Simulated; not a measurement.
Defect migration in monolayer 1H WSe2: Se vacancy, neutral cell. The step: a nearby Se atom hops onto the vacant site; the atom moves 3.10 Å along (-0.93, 0.00, 0.00) of the unit cell; the moving atom starts with neighbours 2 Se at 3.21; W at 2.53, W at 2.55, W at 2.57 Å and ends with 2 Se at 3.21; W at 2.53, W at 2.55, W at 2.57 Å. A PBE band (plane-wave PAW, the Γ point alone, 48 host sites, 57 SCF runs with any check of the saddle's order, static, no finite-size correction) gives a forward barrier of 2.54 eV. The program found a first-order saddle point. The charge state is imposed; whether it is stable for some Fermi level was not computed. Forms of the defect that were not tried may lie lower.

Single points at the band's start and saddle point can refine it. Rough cost of one point, in units of the band's mean SCF on the same machine:

| Level | Cost of one point |
|---|---|
| PBE, a 2×2×1 k-point mesh through Γ | about 5 |
| r2SCAN at 500 eV, the Γ point alone | about 3 |

Task: Which of these move the barrier by more than 0.1 eV, and how far does each move it?

Result: PBE, a 2×2×1 k-point mesh through Γ: -0.06 eV; r2SCAN at 500 eV, the Γ point alone: +0.26 eV. Each functional is compared with PBE at the same k-points.

The program is an electronic-structure code.
